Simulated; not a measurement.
Start of a relaxation of AlN 10H (hcchchhhhc) (a stacking that need not occur in nature):

```
CELL_PARAMETERS angstrom
      3.11347     0.00000     0.00000
     -1.55674     2.69635     0.00000
      0.00000     0.00000    25.42138
ATOMIC_POSITIONS crystal
  Al 0.00000 0.00000 0.00000
  N  0.00000 0.00000 0.07500
  Al 0.66667 0.33333 0.10000
  N  0.66667 0.33333 0.17500
  Al 0.33333 0.66667 0.20000
  N  0.33333 0.66667 0.27500
  Al 0.00000 0.00000 0.30000
  N  0.00000 0.00000 0.37500
  Al 0.33333 0.66667 0.40000
  N  0.33333 0.66667 0.47500
  Al 0.66667 0.33333 0.50000
  N  0.66667 0.33333 0.57500
  Al 0.33333 0.66667 0.60000
  N  0.33333 0.66667 0.67500
  Al 0.66667 0.33333 0.70000
  N  0.66667 0.33333 0.77500
  Al 0.33333 0.66667 0.80000
  N  0.33333 0.66667 0.87500
  Al 0.66667 0.33333 0.90000
  N  0.66667 0.33333 0.97500
```

Level of theory: PBE (plane waves to 420 eV, PAW). No spin–orbit coupling. Its k-point mesh 9×9×2, Fermi–Dirac width 0.01 eV.

Held fixed: nothing of the cell; free forces relaxed under 0.01 eV/Å.

Question: What does it relax into, and how much energy is released?

Answer: The energy falls by 0.023 eV, and the end has space group P3m1, which the start had and the run cannot lower.

```
CELL_PARAMETERS angstrom
      3.12246     0.00000     0.00000
     -1.56123     2.70413     0.00000
      0.00000     0.00000    25.24632
ATOMIC_POSITIONS crystal
  Al 0.00000 0.00000 0.99950
  N  0.00000 0.00000 0.07501
  Al 0.66667 0.33333 0.09914
  N  0.66667 0.33333 0.17512
  Al 0.33333 0.66667 0.19968
  N  0.33333 0.66667 0.27563
  Al 0.00000 0.00000 0.30017
  N  0.00000 0.00000 0.37569
  Al 0.33333 0.66667 0.39981
  N  0.33333 0.66667 0.47578
  Al 0.66667 0.33333 0.50033
  N  0.66667 0.33333 0.57584
  Al 0.33333 0.66667 0.59997
  N  0.33333 0.66667 0.67549
  Al 0.66667 0.33333 0.69964
  N  0.66667 0.33333 0.77516
  Al 0.33333 0.66667 0.79930
  N  0.33333 0.66667 0.87483
  Al 0.66667 0.33333 0.89897
  N  0.66667 0.33333 0.97494
```
